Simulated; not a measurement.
Cell and atoms of liquid or glassy (it is in mid-quench) IGZO (In18Ga18Zn18O72): The frame is taken from the quench, at a set temperature of 1035 K (mean kinetic temperature of the ramp that ends there 1131 K), run with the CHGNet potential and a short-range wall. O atoms were pushed apart under 1.9 Å during the dynamics, to hinder bonds among them. The volume is set by the preparation, not predicted. It is a model cell: composition and starting density were chosen by hand, and all elements were melted together. Levels lie close to the Fermi energy in this frame, and no moments were tried. The stretch lasted under a few ps.

```xyz
126
Lattice="11.6711 0.0000 0.0000 0.0000 11.6711 0.0000 0.0000 0.0000 11.6711" Properties=species:S:1:pos:R:3 pbc="T T T"
In     1.8965     7.6279     9.7645
In     0.0567     6.5827     3.5160
In     6.0957     3.4206    10.0281
In     7.7978     6.3318    10.0599
In     8.0664     3.1612     3.9029
In     2.2700     3.6434     9.1871
In     4.9298     5.9126     8.0919
In     1.1836     5.3644     0.5051
In     6.3883     5.1841     1.9207
In     6.0697     0.7529     4.8509
In     4.4877     6.6603    11.5420
In     3.4330     7.1375     5.4711
In     8.2148    11.0272     2.6305
In     4.8957     9.3482    10.1576
In     9.3467     9.8176     5.3241
In     2.6489     0.6241     1.7353
In     5.5025     9.5707     6.6318
In     7.0349     0.2765     8.4546
Ga     7.2211     8.1384     1.0307
Ga     8.2666     9.1245     8.5847
Ga    11.1157     5.1600     9.4755
Ga     4.9150     4.5319     4.9372
Ga     1.0345     1.0344     7.3703
Ga     3.7146     3.2377     0.6987
Ga     8.5553     7.4644     3.6614
Ga    10.2291     9.0269    11.2023
Ga     7.4057     4.1231     6.7674
Ga     8.4870     2.5406     0.4494
Ga    10.2482     6.1736     6.5422
Ga     0.0098     0.4097     4.4963
Ga     1.7905    11.5983    10.4681
Ga    11.0668     0.6231     1.2706
Ga    11.4536     2.9501    11.4570
Ga     2.6860     9.8684     7.2341
Ga     7.4993     7.2230     6.3650
Ga     3.3980    10.3260     4.0377
Zn    10.9639     9.6629     2.2873
Zn     9.4348     2.6195     8.8209
Zn     4.8862     9.9498     1.8985
Zn    10.5144    11.3909     8.7516
Zn     2.0402     9.1062     0.9605
Zn    11.2358     8.3521     8.4606
Zn     0.1637     3.3920     2.8382
Zn     4.3015     1.7121     7.2379
Zn     7.8399    10.9878    11.1898
Zn     3.0900     5.3043     3.2413
Zn     5.8324     1.2791     1.6128
Zn     9.1974     1.2535     6.3465
Zn     1.5829     4.6849     6.3767
Zn     2.6482     2.2260     4.4287
Zn     4.7191     0.7033    10.6913
Zn    10.7804     3.1556     5.7602
Zn     0.5941     8.8824     5.7018
Zn     9.4343     5.5327     1.0274
O      2.1645     2.3902     7.3253
O      0.0335     8.4171    10.4067
O      6.0690     3.9482     3.6371
O      1.1635     8.8148     7.6100
O      1.1503     5.6617     9.8300
O      5.4348     8.5519     0.6591
O     10.1012     9.6825     7.6012
O      2.1564     3.7580    11.2560
O     11.2811     3.2603     9.4012
O      0.7318     2.1885     4.3461
O      3.2914     2.5668     2.3474
O      7.1792     4.8527     8.4173
O      5.1031    10.8985     3.9118
O      7.0063     1.4738     3.1460
O      2.8237     4.3340     4.8669
O      1.5420     7.3897     4.5177
O      1.2560     5.0476     2.5508
O      4.3112     2.1458     5.3027
O      0.7302     1.8701     1.3986
O      8.1266     2.8988    10.4323
O      9.1457     9.1458     2.9408
O      2.4328     6.9897     0.2581
O      9.3121     3.4924     6.9958
O      0.6309     0.2481     9.1608
O      8.2004     0.0987     5.1467
O      7.6286     8.4900     4.9832
O      8.2513     4.0690     1.6214
O     11.3991    10.2089     4.7336
O      4.1858     9.9340     8.1824
O      8.7821     7.9010     0.1166
O      7.2109     9.9690     1.2202
O     10.8413     6.6422     8.0801
O      3.9646     7.2950     9.4647
O     11.4935     4.9003     5.6615
O      5.4582     1.6601     9.0079
O     10.0316     3.2070     3.8919
O      9.8159     5.7336    10.6832
O      6.2363     5.4417    11.3359
O      3.7162     9.2005     5.6290
O      7.1252     7.0115     2.5038
O      2.7005     5.9624     7.1906
O     10.1110    10.4925     0.7674
O      2.7918     9.6877    10.8200
O      2.0595    11.4381     6.4387
O      0.6014     8.3492     2.1459
O      7.4509     9.9577     7.1188
O      3.0646     9.8958     2.4396
O      9.8777     6.6456     2.5774
O      5.5831     7.3712     6.7537
O      9.0585    10.2343     9.9666
O      5.3374     2.6015     0.0961
O     10.3890     7.6484     5.3868
O      2.8176     1.3311    10.2060
O      8.3894     7.2613     7.9702
O      7.4165     2.3888     5.8352
O      4.6788     0.1035     1.0115
O      1.1753    11.3093     0.5855
O      8.3449     5.8100     5.6546
O      5.5344     0.0763     6.7489
O      4.7233     6.2808     4.0909
O      6.2026    11.0843    10.1825
O      2.0383    11.6636     3.7232
O      7.6964     0.8599     0.8493
O     10.1561     1.6777    11.6302
O      6.8164     8.0904     9.7201
O     10.3396     0.5955     2.9313
O     11.3533     1.2426     6.2676
O      4.2836     4.3095     9.3793
O      4.2357     5.0386     1.4231
O      8.8838     0.9716     8.2977
O      5.3818     4.4003     6.6382
O     10.9839     4.2174     1.0030
```

All values below come from PBE, scalar-relativistic without spin-orbit coupling (plane waves to 420 eV, PAW). Sampling: the zone centre alone; Fermi-Dirac width 0.1 eV; no spin polarisation. One k-point is coarse where levels lie close to the Fermi energy, as here: forces can move by some tenths of an eV/Å on a denser mesh.

Q: What static pressure (without the ions' kinetic part) does the frame have on this sampling and cutoff?

A: 3.70 GPa

Q: Give the forces on the atoms.

A: 
| atom | Fx | Fy | Fz |
|---|---|---|---|
| In1 | 1.06 | 0.51 | 0.35 |
| In2 | -1.05 | 0.49 | -0.46 |
| In3 | 0.60 | 0.88 | -1.13 |
| In4 | 1.45 | -0.50 | -0.92 |
| In5 | -0.85 | -0.25 | -0.66 |
| In6 | 1.04 | -0.61 | -0.34 |
| In7 | -1.01 | -1.04 | 0.29 |
| In8 | 0.11 | 0.88 | -0.04 |
| In9 | -1.11 | -1.48 | 0.22 |
| In10 | -0.02 | 1.80 | 1.12 |
| In11 | -0.60 | -0.73 | 0.28 |
| In12 | -0.69 | -1.18 | 0.46 |
| In13 | 0.83 | 2.43 | 0.19 |
| In14 | 0.35 | -0.64 | -0.53 |
| In15 | -0.45 | -0.14 | 1.15 |
| In16 | -0.75 | -0.01 | 0.77 |
| In17 | 1.37 | 0.42 | -0.35 |
| In18 | -2.90 | -0.26 | -1.58 |
| Ga19 | 0.88 | 1.43 | 0.02 |
| Ga20 | 0.26 | -1.42 | -0.39 |
| Ga21 | -1.90 | 1.71 | -0.86 |
| Ga22 | -1.23 | -1.07 | -0.62 |
| Ga23 | 1.75 | -2.33 | 1.44 |
| Ga24 | -0.43 | 1.69 | 0.20 |
| Ga25 | 0.81 | 0.10 | -0.27 |
| Ga26 | -2.03 | 0.89 | 1.23 |
| Ga27 | 0.57 | -0.72 | -0.90 |
| Ga28 | -0.05 | -1.15 | 1.26 |
| Ga29 | -1.39 | -1.01 | -3.56 |
| Ga30 | 1.31 | 0.18 | -1.59 |
| Ga31 | 0.43 | -2.17 | 1.96 |
| Ga32 | 0.00 | -1.60 | -1.10 |
| Ga33 | 1.22 | -1.14 | -0.24 |
| Ga34 | -1.68 | 1.40 | -0.24 |
| Ga35 | -1.57 | 0.92 | 0.69 |
| Ga36 | -1.22 | 1.73 | 4.20 |
| Zn37 | 0.05 | -0.89 | 0.88 |
| Zn38 | 0.04 | 2.52 | 1.22 |
| Zn39 | 1.64 | 0.61 | -0.60 |
| Zn40 | -1.22 | -1.35 | -0.08 |
| Zn41 | -0.83 | -0.52 | 0.27 |
| Zn42 | -1.30 | 1.75 | 0.26 |
| Zn43 | -0.50 | -1.05 | 0.12 |
| Zn44 | 0.18 | -0.05 | -0.18 |
| Zn45 | -0.12 | 0.51 | 2.34 |
| Zn46 | 0.06 | 0.05 | -1.56 |
| Zn47 | 2.54 | 1.84 | 1.16 |
| Zn48 | -1.05 | 0.25 | -0.58 |
| Zn49 | 0.41 | 0.12 | -0.75 |
| Zn50 | 0.02 | 0.12 | 0.04 |
| Zn51 | -0.36 | 0.80 | -0.28 |
| Zn52 | 0.20 | 0.04 | -1.36 |
| Zn53 | -0.21 | -1.63 | -0.36 |
| Zn54 | 0.82 | 0.40 | -0.24 |
| O55 | 1.28 | 2.83 | 1.38 |
| O56 | -0.10 | 0.18 | -0.39 |
| O57 | 1.02 | 0.46 | -0.64 |
| O58 | 2.55 | 0.16 | -0.47 |
| O59 | 0.33 | -0.62 | 0.11 |
| O60 | -2.05 | -2.10 | -1.54 |
| O61 | -0.49 | 0.86 | 0.08 |
| O62 | 0.17 | -0.93 | 1.45 |
| O63 | 0.51 | 0.42 | 1.12 |
| O64 | 0.48 | 0.58 | -0.55 |
| O65 | 0.17 | -0.82 | -0.23 |
| O66 | -0.89 | 0.44 | 2.29 |
| O67 | 0.68 | -1.07 | -0.91 |
| O68 | -0.13 | -0.86 | -0.36 |
| O69 | 1.03 | -0.45 | -0.04 |
| O70 | 1.57 | 1.26 | 1.94 |
| O71 | 0.10 | 0.53 | 0.58 |
| O72 | 0.77 | -0.42 | 0.08 |
| O73 | 0.06 | 2.37 | -0.47 |
| O74 | -0.58 | 0.79 | -2.16 |
| O75 | 0.32 | 0.91 | 1.49 |
| O76 | 0.00 | 1.02 | -0.44 |
| O77 | 0.38 | 0.31 | 1.46 |
| O78 | -2.01 | 0.17 | -2.16 |
| O79 | 1.70 | -2.18 | -0.78 |
| O80 | 0.09 | -0.62 | 0.20 |
| O81 | -0.66 | -0.76 | -0.27 |
| O82 | -0.94 | 1.37 | -0.57 |
| O83 | 0.23 | -0.28 | 1.74 |
| O84 | 0.59 | -0.88 | -0.78 |
| O85 | -0.54 | 1.02 | 0.26 |
| O86 | 1.24 | -3.34 | 2.73 |
| O87 | 0.53 | 0.41 | 1.06 |
| O88 | 0.06 | 1.44 | 0.61 |
| O89 | 0.15 | 0.30 | -1.03 |
| O90 | 0.73 | 0.33 | 0.24 |
| O91 | -0.63 | -0.34 | -0.42 |
| O92 | 0.90 | 0.62 | -0.08 |
| O93 | -1.55 | 0.55 | -0.82 |
| O94 | -0.19 | 0.06 | -0.37 |
| O95 | 1.19 | 0.84 | 0.29 |
| O96 | 0.69 | 0.45 | -0.45 |
| O97 | -0.08 | 0.31 | -0.76 |
| O98 | 0.17 | -0.81 | 0.93 |
| O99 | -0.02 | -0.10 | -0.69 |
| O100 | 0.46 | 0.42 | 1.80 |
| O101 | -0.24 | -2.25 | -4.10 |
| O102 | 0.05 | -0.95 | 0.63 |
| O103 | 0.47 | 0.45 | -0.51 |
| O104 | 0.99 | -0.77 | -0.55 |
| O105 | -0.59 | -0.38 | 0.67 |
| O106 | 0.40 | 0.33 | -0.70 |
| O107 | 1.80 | 0.59 | 0.34 |
| O108 | 0.47 | 1.04 | 0.24 |
| O109 | -0.50 | 1.13 | 0.30 |
| O110 | -2.78 | -1.85 | -1.17 |
| O111 | -0.17 | -1.09 | -0.90 |
| O112 | 0.44 | -2.13 | -0.22 |
| O113 | 0.15 | 0.31 | 0.67 |
| O114 | -0.93 | -0.36 | 0.08 |
| O115 | -0.79 | -0.79 | -0.17 |
| O116 | -0.19 | 0.88 | 0.57 |
| O117 | 0.71 | 0.08 | -0.73 |
| O118 | -0.23 | -0.37 | -0.02 |
| O119 | -1.14 | 2.01 | 0.05 |
| O120 | -0.24 | -1.49 | 1.34 |
| O121 | -3.47 | -0.54 | -0.05 |
| O122 | -0.39 | 0.54 | -0.07 |
| O123 | -0.21 | 0.13 | -0.05 |
| O124 | 1.48 | -1.84 | -0.50 |
| O125 | 1.36 | 0.01 | 0.48 |
| O126 | 0.78 | 0.96 | -0.46 |
(forces in eV/Å)
